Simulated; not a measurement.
Consider the surface energy of the Ir(111) slab, the mean of its two faces. Reaction: 6 Ir (fcc) → cell A.

Cell A: a slab of Ir (fcc, Fm-3m) cut along (111), 6 atoms, hexagonal cell of 2.74 Å (6.5 Å²), symmetry P-3m1, 11.1 Å thick under 16 Å of vacuum, in-plane vectors held at the crystal's; planes from bottom to top: Ir × 6; all atoms within 0.5 Å of the crystal's sites, so no reconstruction; spin state with PBE: run without spin, k-point mesh 19×19×1.
```
Ir
1.0
    2.73751     0.00000     0.00000
    1.36876     2.37076     0.00000
    0.00000     0.00000    27.17585
Ir
6
Direct
  0.66667   0.66667   0.29632
  0.00000   0.00000   0.37685
  0.33333   0.33333   0.45867
  0.66667   0.66667   0.54133
  0.00000   0.00000   0.62315
  0.33333   0.33333   0.70368
```

Reference: Ir (fcc, Fm-3m), 1 atom in the cell, a perfect crystal on lattice vectors that match the other cells'; spin state with PBE: run without spin, k-point mesh 19×19×21 on the run's own vectors.

Plane-wave PAW calculations with the program, its PAW set soft_1, cutoff 420 eV, 500 eV for r2SCAN. The structures are at rest with PBE, within the held lattices; other levels are single points on them. Neutral cells; Fermi-Dirac smearing of at most 0.10 eV in the solids, energies taken to zero width. The lattices are those relaxed with PBE, so at other levels the solids can be strained, which adds to the spread. A dispersion term (D3(BJ), or D4 for r2SCAN) was computed beside these levels and is taken off wherever the name lacks it. Static lattices, no vibrational contributions. No structure search was made; lower ones may exist. Spin-orbit coupling is left out. Values are for these cell sizes.

**Question.** Estimate the value that r2SCAN returns for this input.

**Answer.** 2.57 J/m², for 6 Ir (fcc) → cell A.

**Question.** What do the other levels give, and how wide is the spread?

**Answer.** 
| Level | value (J/m²) | less r2SCAN |
|---|---|---|
| PBE+D3(BJ) | 3.22 | 0.65 |
| r2SCAN+D4 | 2.92 | 0.35 |

The levels span 0.65 J/m², from r2SCAN (2.57) to PBE+D3(BJ) (3.22).
